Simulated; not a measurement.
Base system: CeO₂ in the fluorite structure (space group Fm-3m, No. 225; a = 5.464 Å). Axes: x, y, z lie along the cube axes.

Calculations: PBE, scalar-relativistic without spin-orbit coupling.

Perturbation: tensor shear ε_xy = −1.67 % (engineering shear γ = -0.0334); the atoms relax in the strained cell.

**Question.** Predict the stress tensor and what it implies for the stiffness.

**Answer.** Stress of the strained cell less that of the base (GPa, compression positive):
```
   0.25    1.64    0.00
   1.64    0.25    0.00
   0.00    0.00    0.09
```

Then −Δσ/γ with γ = 2ε = -0.0334 gives secant stiffness values (nonlinear terms included at this strain): C66 ≈ 49 GPa.

No phonon test of stability was made. Starting moments died away, wholly or in part, for the base; another magnetic solution may exist. All final runs are without spin polarisation.
